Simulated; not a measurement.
**Effect of biaxial strain −0.84 %, plane normal [001], relaxed out of plane on ZrS2**

Start from ZrS2 in the CdI2 type structure (space group P-3m1, No. 164; a = 3.5781 Å, c = 5.5398 Å; layered, stacked along the Cartesian z axis). Axes: x lies along a and z along c of the hexagonal cell.

The change: compressive biaxial strain of 0.84 % in the plane normal to [001], as in epitaxy on a mismatched substrate; the out-of-plane cell vector and the atoms relax.

The values are results of PBEsol-D3(BJ), no spin-orbit coupling, not measurements. k-mesh 11×11×6 (Γ-centred); smearing 0.05 eV (Fermi–Dirac).

The volume per atom shrinks by 0.28 Å³ (20.47 Å³ → 20.19 Å³) and the shortest interatomic distance decreases by 0.011 bohr (4.788 bohr → 4.777 bohr). The pressure (mean of the normal stresses, compression positive) goes from zero to 0.97 GPa and the band gap shrinks by 0.07 eV (0.29 eV → 0.22 eV). The gap character is still indirect, Γ → L and the smallest direct gap shrinks by 0.062 eV to 1.15 eV. The width of the top valence band goes up by 0.03 eV to 2.32 eV and the hole mass changes from 0.17 mₑ along c, 2.1 mₑ across (at Γ) to 0.16 mₑ out of plane, 2.3 mₑ in plane (at Γ). The valence-band top at Γ (three highest levels, from the VBM) changes from 0.00, -0.35, -0.35 eV to 0.00, -0.29, -0.29 eV and the out-of-plane strain is +0.29 %. The ratio −ε⊥/ε∥ amounts to 0.34 and the mean in-plane stress (compression positive) is +1.5 GPa.

Final structure (turned so that z lies along the plane normal):

```xyz
3
Lattice="3.5480 0.0000 0.0000 1.7740 3.0727 0.0000 0.0000 0.0000 5.5559" Properties=species:S:1:pos:R:3 pbc="T T T"
Zr     0.0000     0.0000     0.0000
S      1.7740     1.0242     1.4811
S      3.5480     2.0484     4.0748
```

Effective masses come from finite differences of ±0.01 Å⁻¹. Whether these cells are dynamically stable was not tested. The zero or small gap of ZrS2 can change with the level of theory.
